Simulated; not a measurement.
This concerns the energy to part F (C2/c) into free F2 molecules, per molecule. Reaction: 2 F (C2/c) → F2 (gas).

F (C2/c), 4 atoms in the cell; this is a cell whose start was taken from, or built on, an entry of a structure database, and that this text hasn't matched to a measured one, k-point mesh 12×12×6 on the run's own vectors.
```
F
1.0
   -2.87663     1.76097    -0.12198
   -2.87663    -1.76097    -0.12198
   -1.28974     0.00000     6.78279
F
4
Direct
  0.07535   0.41149   0.59439
  0.58851   0.92465   0.90561
  0.92465   0.58851   0.40561
  0.41149   0.07535   0.09439
```

An isolated F2 molecule (singlet) in a box of 11 × 11 × 13 Å.

Computed with an electronic-structure code (plane waves, PAW), the program's default PAW set, cutoff 420 eV, 500 eV for r2SCAN. The structures are at rest with PBE+D3(BJ); other levels are single points on them. HSE06 runs on coarser k-point meshes, mended by the PBE difference between the two meshes. Neutral cells; Fermi-Dirac smearing of at most 0.05 eV in the solids, energies taken to zero width. The lattices are those relaxed with PBE+D3(BJ), so at other levels the solids can be strained, which adds to the spread. A dispersion term (D3(BJ), or D4 for r2SCAN) was computed beside these levels and is taken off wherever the name lacks it. No zero-point or thermal terms.

**Question.** What value does r2SCAN+D4 give?

**Answer.** 0.11 eV, for 2 F (C2/c) → F2 (gas).

**Question.** What do the other levels give, and how wide is the spread?

**Answer.** 
```tsv
Level	value (eV)	less r2SCAN+D4
PBE+D3(BJ)	0.09	-0.02
r2SCAN	0.08	-0.03
HSE06	0.01	-0.10
```

The levels shown span 0.10 eV, from HSE06 (0.01) to r2SCAN+D4 (0.11).

The program is a first-principles code.
